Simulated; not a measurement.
Starting geometry of a relaxation of a model of amorphous B43N43 on fcc Cu (111), as a machine-learned potential (CHGNet) left it. It is a model cell: composition and starting density were chosen by hand.

```xyz
134
Lattice="7.7004 0.0000 0.0000 0.0000 8.8917 0.0000 0.0000 0.0000 20.4135" Properties=species:S:1:pos:R:3 pbc="T T T"
Cu     7.6384     1.7282     0.3721
Cu     1.2081     3.8940     0.3433
Cu     7.6196     6.1545     0.4273
Cu     1.1941     8.4334     0.3861
Cu     2.5105     1.7246     0.3523
Cu     3.7590     3.9315     0.3601
Cu     2.4592     6.1440     0.2844
Cu     3.7845     8.3651     0.3834
Cu     5.0741     1.6998     0.2978
Cu     6.3581     3.9177     0.3063
Cu     5.0216     6.1316     0.3930
Cu     6.3168     8.3634     0.4184
Cu     1.2075     0.9700     2.3966
Cu     7.6131     3.1935     2.3866
Cu     1.2077     5.3954     2.3959
Cu     7.6228     7.6397     2.4208
Cu     3.7851     0.9687     2.3682
Cu     2.4815     3.1797     2.3914
Cu     3.7386     5.4088     2.3863
Cu     2.4745     7.6271     2.3764
Cu     6.3292     0.9727     2.3908
Cu     5.0539     3.1809     2.3442
Cu     6.3246     5.3936     2.3897
Cu     5.0443     7.6194     2.4194
Cu     7.6151     0.2310     4.4589
Cu     1.1965     2.4487     4.4541
Cu     7.6174     4.6712     4.4518
Cu     1.2079     6.8913     4.4548
Cu     2.4885     0.2218     4.4392
Cu     3.7728     2.4406     4.4349
Cu     2.4827     4.6633     4.4584
Cu     3.7620     6.8884     4.4551
Cu     5.0521     0.2227     4.4559
Cu     6.3287     2.4511     4.4421
Cu     5.0452     4.6637     4.4369
Cu     6.3360     6.8873     4.4605
Cu     7.6124     1.7134     6.4792
Cu     1.1995     3.9285     6.4798
Cu     7.6223     6.1539     6.4742
Cu     1.2032     8.3825     6.4725
Cu     2.4860     1.7067     6.4638
Cu     3.7707     3.9243     6.4669
Cu     2.4865     6.1502     6.4811
Cu     3.7661     8.3768     6.4758
Cu     5.0496     1.7111     6.4734
Cu     6.3327     3.9318     6.4661
Cu     5.0514     6.1482     6.4714
Cu     6.3351     8.3762     6.4822
B      6.9420     2.2132    17.9330
B      2.9569     7.3043     9.7403
B      4.3483     1.9217    18.0106
B      6.2175     0.2639    17.9067
B      4.8534     5.4345    14.9191
B      0.6351     4.6086    18.1072
B      0.9500     7.0211    19.1654
B      1.6726     0.6405     9.7806
B      6.8081     0.6410     9.7694
B      1.6681     5.0875     9.6560
B      5.5223     2.8630     9.7484
B      5.8935     7.6433    15.1456
B      0.6941     7.2136    15.1514
B      1.8514     0.1904    14.1409
B      3.3790     1.2418    12.7742
B      2.4153     6.1482    17.2874
B      1.7106     5.2513    15.1417
B      7.2349     2.6384    13.6846
B      2.7655     3.5533    17.1870
B      4.7018     6.8886    18.0473
B      1.0341     4.7180    12.9933
B      0.3895     7.3100     9.6828
B      0.8427     3.0399    15.6890
B      6.4769     6.4085    18.2235
B      4.6471     3.3492    13.2774
B      1.6372     7.0215    12.8737
B      2.9571     2.8641     9.7515
B      1.9117     2.5288    12.9119
B      7.0271     1.0403    15.6362
B      6.8027     5.0841     9.6646
B      2.7226     8.4822    18.2132
B      4.4231     7.7185    12.6323
B      5.1346     4.4122    17.2539
B      3.4072     5.5217    13.2270
B      0.3872     2.8641     9.7534
B      4.2407     0.6393     9.7649
B      5.5239     7.3064     9.7833
B      4.2363     5.0835     9.7026
B      2.6617     1.2088    16.3971
B      5.4979     0.9307    13.6993
B      6.8900     6.5687    12.4054
B      6.9817     5.2557    15.6962
B      3.2091     7.5932    15.4795
N      2.7233     0.1646    15.3631
N      1.6700     8.0478     9.7632
N      0.5593     6.0171    12.4461
N      4.4378     0.2984    12.9064
N      4.5527     6.9474    15.1987
N      4.6384     4.8092    13.5891
N      1.4368     8.2652    18.7872
N      7.5221     3.4526    18.2283
N      5.6714     4.6468    15.8882
N      0.3886     1.3825     9.8024
N      3.2893     0.9012    17.7067
N      5.5244     1.3818     9.7860
N      5.7263     7.1303    12.3831
N      5.2923     5.5649    18.1338
N      1.9372     1.0550    12.9868
N      5.8019     2.3946    13.4042
N      5.8888     7.7849    18.1237
N      2.9516     5.8225     9.6895
N      3.1467     6.8420    12.6183
N      1.6712     3.6065     9.7384
N      6.1300     0.1883    14.8406
N      2.0953     2.6051    16.2982
N      4.1633     3.3020    17.5434
N      6.8065     3.6056     9.7438
N      2.2139     4.9456    13.8496
N      1.1066     7.8868    13.9459
N      7.6907     2.1204    14.9619
N      6.8146     8.0543     9.7364
N      4.2355     8.0509     9.7662
N      2.9561     1.3812     9.7892
N      3.3447     7.1670    17.8435
N      0.6459     3.3143    12.8442
N      5.6541     1.5296    18.5176
N      2.0038     6.6033    15.8393
N      4.2382     3.6044     9.7415
N      7.0617     6.7373    15.4505
N      7.2147     0.9588    17.0806
N      0.5422     4.5267    15.5921
N      0.3844     5.8270     9.6000
N      0.1318     6.0272    18.3870
N      2.0992     4.7801    17.7172
N      5.5211     5.8177     9.6982
N      3.4085     2.7035    12.8155
```

All values below come from PBE, scalar-relativistic without spin-orbit coupling (plane waves to 420 eV, PAW). Sampling: a 2×2×1 Γ-centred mesh; Fermi-Dirac width 0.1 eV; no spin polarisation. The cell may change along c alone.

Cut-offs for bonds: Cu-Cu 2.90 Å, Cu-B 2.38 Å, Cu-N 2.44 Å, B-B 1.97 Å, B-N 1.86 Å, N-N 1.70 Å. Two cations that share two anions don't count as bonded, nor two that share one unless they lie closer than Cu-Cu 2.82 Å, Cu-B 2.31 Å, B-B 1.80 Å.

Question: What does the relaxation do?

Answer: The energy falls by 25 meV/atom in 27 steps, and the largest force component goes from 1.19 to 0.026 eV/Å. Self-consistency was reached. The volume changes by +11.5 %, to 1558.6 Å³ (the energy change holds a step of up to some meV/atom where a fresh plane-wave basis is taken at the new cell). Stress components of up to 8.0 GPa stay. No dispersion correction was used, and plain PBE hardly binds the flat BN sheet next to the copper, so the growth along c is likely too large. Mean coordination at one set of cut-offs (metal atoms count anions alone where O, N, F or Cl are present; crystal and film together): Cu 0.04 to 0.04, B 3.02 to 3.02, N 3.00 to 3.05.

Question: Which 12 atoms move most, and how (Å, apart from the cell's own change and a common shift)?

Answer: 
```tsv
atom	dx	dy	dz
N106	0.13	-0.08	0.75
N123	0.06	-0.13	0.67
B76	0.06	-0.11	0.66
B91	0.06	-0.17	0.65
B63	0.08	-0.09	0.63
N97	-0.03	-0.08	0.63
N101	-0.38	0.28	-0.40
B85	-0.38	0.29	-0.39
N103	-0.38	0.29	-0.38
N121	-0.38	0.29	-0.38
B56	-0.38	0.29	-0.38
B57	-0.38	0.29	-0.37
```
